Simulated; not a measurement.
Sr3Zr2O7, response to strain

The reference is Sr₃Zr₂O₇ (space group I4/mmm, No. 139; a = 4.122 Å, c = 20.810 Å; a cell from a computed database). This is the untilted, high-symmetry parent structure: at room temperature the real material has tilted and rotated ZrO₆ octahedra, which these relaxations, started without tilts, don't reach. The gaps and energies below hold for the untilted structure only. Axes: x, y, z lie along a, b, c of the conventional cell.

Strains are applied to the cell and any free atomic positions relax; under biaxial strain the out-of-plane vector relaxes too; under stress the whole cell relaxes.

Computed with Kohn–Sham DFT with the PBEsol functional, run with PAW and 420 eV plane waves, no SOC.

Notes on the quantities. energy relative to the base: free energy F; pressure: mean of the normal stresses, compression positive.

| variant | band gap | smallest direct gap | energy relative to the base | pressure | space group |
|---|---|---|---|---|---|
| base | 3.18 eV | 3.34 eV | 0 meV/atom | 0.00 GPa | I4/mmm (No. 139) |
| biaxial strain −0.14 %, plane normal [001], relaxed out of plane | 3.19 eV | 3.35 eV | +0.1 meV/atom | 0.28 GPa | I4/mmm (No. 139) |
| isotropic strain −2.54 % | 3.27 eV | 3.31 eV | +40 meV/atom | 12.65 GPa | I4/mmm (No. 139) |
| uniaxial strain ε_xx = −0.50 % | 3.20 eV | 3.35 eV | +0.3 meV/atom | 0.72 GPa | Immm (No. 71) |
| uniaxial stress, 1 GPa compression along z | 3.16 eV | 3.31 eV | +0.2 meV/atom | – | I4/mmm (No. 139) |

Stability under load was not tested beyond the relaxation.
